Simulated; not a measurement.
Short convergence ladders for ZnS (R3m, 2 atoms in the cell)

```
CELL_PARAMETERS angstrom
      0.00000     2.71853     2.71853
      2.71853     0.00000     2.71853
      2.71853     2.71853     0.00000
ATOMIC_POSITIONS crystal
  Zn 0.00531 0.00531 0.00531
  S  0.25000 0.25000 0.25000
```

Base method: PBE (plane waves, PAW).

Base settings: basis.ecutwfc = 420 eV; kpoints.mp_grid.grid = 8 8 8; hamiltonian.xc = pbe; hamiltonian.pseudopotentials = {kind: paw} (the program's default PAW files); scf.occupations.method = fermi_dirac; scf.occupations.width = 0.02 eV.

The count of work is k-points × plane waves × bands × iterations; it is no time. 

**The cutoff for other potential files**

Level: DFT, PBE, plane waves, harder PAW files (source: dft).

In this ladder: hamiltonian.pseudopotentials = {kind: paw, source: dft}.

The second cell is the first with its lattice scaled by 0.98.

The mesh stays at the base's, so the ladder's end is converged at best in this setting alone.

The first pressure column holds the program's estimate of the finite-basis (Pulay) stress, which hides part of the cutoff error; the other is without it.

Only quantities that move along the ladder and can be compared are tabulated.

```tsv
basis.ecutwfc	free energy less the last step's (meV/atom)	energy of the compressed cell less the first (meV/atom)	pressure (GPa)	pressure without the Pulay estimate (GPa)	largest difference of a force vector from the last step's (eV/Å)	count of work / last
295 eV	13593.28	-83.66	-0.29	-542.35	0.014	0.12
365 eV	2190.38	15.32	0.43	-113.78	0.016	0.14
460 eV	139.29	18.66	0.40	-10.42	0.001	0.23
560 eV	3.34	19.76	0.36	-0.08	0.000	0.28
660 eV	0.29	19.75	0.36	0.35	0.000	0.34
790 eV	0.14	19.75	0.36	0.35	0.000	0.48
990 eV	0.07	19.74	0.35	0.35	0.000	0.63
1320 eV	0.00	19.74	0.35	0.35	0.000	1.0
```

Coarsest basis.ecutwfc that holds the energy of the compressed cell less the first within 2 meV/atom of the last step, with all finer ones: 460 eV, at 0.23 of the last step's count of work; the step before is off by 4.4 meV/atom.

Coarsest basis.ecutwfc that holds the free energy within 5 meV/atom of the last step, with all finer ones: 560 eV, at 0.28 of the last step's count of work; the step before is off by 140 meV/atom.

Coarsest basis.ecutwfc that holds the pressure within 0.5 GPa of the last step, with all finer ones: 365 eV, at 0.14 of the last step's count of work; the step before is off by 0.64 GPa.

The energy difference between the two cells stays within 1 meV/atom of the last step's from 560 eV on, the total only from 660 eV on: much of the error is common to both cells and cancels.

At the lowest cutoff the pressure without the Pulay estimate lies 543 GPa under the last step's, the usual sign of Pulay stress in an incomplete plane-wave basis.

**The density cutoff**

The mesh stays at the base's, so the ladder's end is converged at best in this setting alone.

Only quantities that move along the ladder and can be compared are tabulated.

| basis.ecutrho_ratio | free energy less the last step's (meV/atom) | pressure (GPa) |
|---|---|---|
| 2 | -6.33 | 0.66 |
| 3 | -0.11 | 0.35 |
| 4 | 0.00 | 0.34 |
| 5 | 0.00 | 0.34 |
| 6 | 0.00 | 0.34 |
| 8 | 0.00 | 0.34 |
| 10 | 0.00 | 0.34 |
| 12 | 0.00 | 0.34 |
| 16 | 0.00 | 0.34 |

Coarsest basis.ecutrho_ratio that holds the free energy within 2 meV/atom of the last step, with all finer ones: 3; the step before is off by 6.3 meV/atom.

Coarsest basis.ecutrho_ratio that holds the pressure within 0.05 GPa of the last step, with all finer ones: 3; the step before is off by 0.32 GPa.

**The relaxed cell against the cutoff**

On ZnS (F-43m, 2 atoms in the cell): atoms on their sites.

In this ladder: relax = cell and atoms.

The mesh stays at the base's, so the ladder's end is converged at best in this setting alone.

Only quantities that move along the ladder and can be compared are tabulated.

| basis.ecutwfc | relaxed volume (Å³/atom) | relaxation steps |
|---|---|---|
| 250 eV | 20.471 | 17 |
| 295 eV | 20.243 | 7 |
| 355 eV | 20.181 | 4 |
| 420 eV | 20.164 | 4 |
| 505 eV | 20.161 | 4 |
| 630 eV | 20.161 | 4 |
| 840 eV | 20.161 | 4 |

Coarsest basis.ecutwfc that holds the relaxed volume within 0.04 Å³/atom of the last step, with all finer ones: 355 eV; the step before is off by 0.082 Å³/atom.

At the lowest cutoff the cell relaxes to a volume 1.5 % larger than at the highest. The program relaxes on a stress corrected for the finite basis.

On the base run: the starting cell has typed, rounded lattice constants, without a prior relaxation at this level. Its lattice was rescaled by up to half a per cent. One atom was moved a little off its site on purpose.

Left out of this page: 1 run of the series failed or unconverged.

Keys are those of the program.
